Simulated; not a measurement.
Consider BaTiO$_{3}$ (space group P4mm, No. 99; a = 3.972 Å, c = 4.113 Å).

Level of theory: r2SCAN, PAW, cutoff 500 eV, without spin-orbit coupling.

Carriers are added at fixed cell with a uniform background; the Fermi–Dirac width is that of 300 K.

One change was made to it. Results:

| quantity | base | after |
|---|---|---|
| Fermi level relative to the doped band's edge (positive inside the band; to 0.05 eV) | – | +0.25 eV |
| gap character | indirect, A → Γ | indirect, A → Γ |
| gap between the host's bands | 2.23 eV | 2.40 eV |
| largest internal atomic displacement | – | 0.006 Å |

Q: Which of these changes matches the shifts?
A) holes 2.0×10^22 cm⁻³
B) holes 1.0×10^22 cm⁻³
C) electrons 3.0×10^21 cm⁻³
D) holes 3.0×10^21 cm⁻³

A: D, holes 3.0×10^21 cm⁻³. For comparison, the Fermi level from band edge in the other runs: holes 1.0×10^22 cm⁻³ gives +0.35 eV; holes 2.0×10^22 cm⁻³ gives +0.45 eV; electrons 3.0×10^21 cm⁻³ gives +0.30 eV.

Charged cell with a jellium background: band edges are those of the host's band count, and energies are not comparable with the neutral cell. No symmetry-breaking start was tried, so stability is untested. Run without spin polarisation: BaTiO3.
